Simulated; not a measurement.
**Response to strain in Be2C**

The parent structure is Be2C (space group Fm-3m, No. 225; a = 4.311 Å). Axes: x, y, z lie along the cube axes.

Strains are applied to the cell and any free atomic positions relax; under biaxial strain the out-of-plane vector relaxes too.

Computed with DFT with PBEsol, PAW potentials and a 420 eV plane-wave cutoff, no spin-orbit coupling.

Notes on the quantities. energy relative to the base: free energy F.

```csv
"biaxial strain, plane normal [001], relaxed out of plane (%)",energy relative to the base (meV/atom)
0,0.0
0.5,0.6
1,2.4
1.5,5.4
2,?
2.5,14.8
3,21.1
```

Q: Fit ΔE = Aε² + Bε³ (ε in %) to the rows shown and predict the withheld row.

A: Least squares on the printed values gives A = 2.46 and B = -0.038 meV/atom (largest residual 0.0 meV/atom); this predicts 9.5 meV/atom, and the run gives 9.6 meV/atom, in agreement.

No phonon test of stability was made.
